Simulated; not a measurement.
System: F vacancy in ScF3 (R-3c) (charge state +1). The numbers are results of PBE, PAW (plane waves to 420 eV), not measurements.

Settings: 96 host sites, the relaxed PBE lattice, the Γ point alone, smearing 0.01 eV, spin-restricted, no image-charge correction. Static, classical nuclei. The charge state is imposed; whether it is stable for some Fermi level was not computed. Forms of the defect that were not tried may lie lower.

One image of a converged migration path:

```xyz
95
Lattice="11.4917 0.0000 0.0000 -5.7459 9.9521 0.0000 0.0000 0.0000 14.0751" Properties=species:S:1:pos:R:3 pbc="T T T"
Sc    -0.1692     3.2771     2.3964
Sc    -2.9057     8.3220     2.3140
Sc     5.8268     3.3197     2.3354
Sc     2.8386     8.2602     2.3672
Sc    -0.0653    -0.0160    -0.0134
Sc    -2.8495     5.0109    -0.0576
Sc     5.7515    -0.0012    -0.0062
Sc     3.0359     5.0365    -0.0919
F     -1.4858     7.5620     3.5515
F      7.2944     2.5069     3.4813
F      4.2928     7.4424     3.5123
F     -1.2374     4.2375     1.0078
F     -4.3661     9.1257     1.1566
F      4.3549     4.1564     1.1419
F      1.4270     9.0912     1.1733
F      2.7698     0.1228     3.4062
F     -0.1557     5.0022     3.4600
F      8.6237    -0.0202     3.5200
F      5.7833     4.9780     3.4933
F     -0.1652     1.6527     1.1808
F     -2.8601     6.6468     1.1570
F      5.7885     1.6630     1.1724
F      2.7576     6.4778     1.2654
F     -1.2975     2.3792     3.6946
F     -4.3198     7.4845     3.5021
F      4.4213     2.4703     3.5408
F      1.3865     7.4556     3.5207
F      1.7023     3.0018     2.7705
F     -1.4527     9.1411     1.1584
F      7.2894     4.1357     1.1855
F      4.2570     9.0130     1.1201
Sc     0.0516     0.0100     7.0154
Sc    -2.8970     4.9632     7.0573
Sc     5.7540    -0.0132     7.0562
Sc     2.8413     4.9897     6.9974
Sc     2.9444     1.6835     4.6517
Sc    -0.0663     6.6484     4.6901
Sc     8.5998     1.6080     4.7545
Sc     5.7524     6.6337     4.6864
F     -1.4468     4.1460     8.2221
F     -4.2047     9.1723     8.1456
F      4.2632     4.0889     8.1479
F      1.4723     9.1223     8.1802
F      4.2466     0.8273     5.8694
F      1.3858     5.8120     5.8375
F      9.9914     0.7604     5.9377
F      7.1690     5.7874     5.8652
F      0.0504     1.6610     8.1914
F     -2.8760     6.6312     8.2263
F      5.7158     1.6399     8.2255
F      2.8764     6.6346     8.1817
F      2.7750     3.3735     5.7127
F     -0.0279     8.3014     5.8695
F      8.6147     3.2879     5.8851
F      5.7949     8.3043     5.8455
F      1.4275     4.1412     8.1780
F     -1.3894     9.1146     8.2223
F      7.1426     4.1397     8.2104
F      4.3963     9.1020     8.2182
F      1.3500     0.9505     5.6849
F     -1.4778     5.8042     5.8653
F      7.1152     0.8390     5.8376
F      4.2984     5.8050     5.8410
Sc     2.8413     1.6449    11.7583
Sc     0.0472     6.6354    11.7203
Sc     8.5944     1.6686    11.6960
Sc     5.8166     6.6781    11.6513
Sc     0.0045     3.3163     9.3764
Sc    -2.8175     8.3056     9.3697
Sc     5.6947     3.3174     9.3759
Sc     2.9153     8.2988     9.3573
F      4.2964     0.8381    12.9172
F      1.3782     5.7016    13.0457
F     10.0127     0.8113    12.8777
F      7.1529     5.7963    12.9005
F      1.4283     2.4952    10.5838
F     -1.3492     7.4900    10.5230
F      7.1383     2.4960    10.5489
F      4.3655     7.4861    10.5165
F      2.7616     3.2805    13.0696
F      0.0467     8.2826    12.9033
F      8.6269     3.3350    12.8797
F      5.7406     8.2904    12.8713
F      2.8850     0.0076    10.5714
F      0.0530     4.9733    10.5637
F      8.6086     0.0092    10.5177
F      5.7302     5.0035    10.5196
F      1.3907     0.8298    12.9213
F     -1.4785     5.8678    12.8170
F      7.1691     0.8402    12.8874
F      4.3155     5.8563    12.8210
F     -1.4471     2.4899    10.5337
F     -4.2422     7.4863    10.5455
F      4.2619     2.5595    10.6206
F      1.5429     7.4214    10.6017
```
Cell charge +1.

**Question.** Which atoms (counted from 1) feel the largest forces?

**Answer.** 
```csv
atom,element,Fx,Fy,Fz (eV/Å)
28,F,0.01,-0.22,0.35
36,Sc,-0.06,0.04,-0.09
34,Sc,-0.04,0.03,-0.03
1,Sc,0.00,-0.04,0.03
17,F,0.04,-0.01,-0.02
8,Sc,0.02,0.01,-0.03
44,F,-0.02,0.02,-0.03
12,F,0.02,-0.02,0.03
```
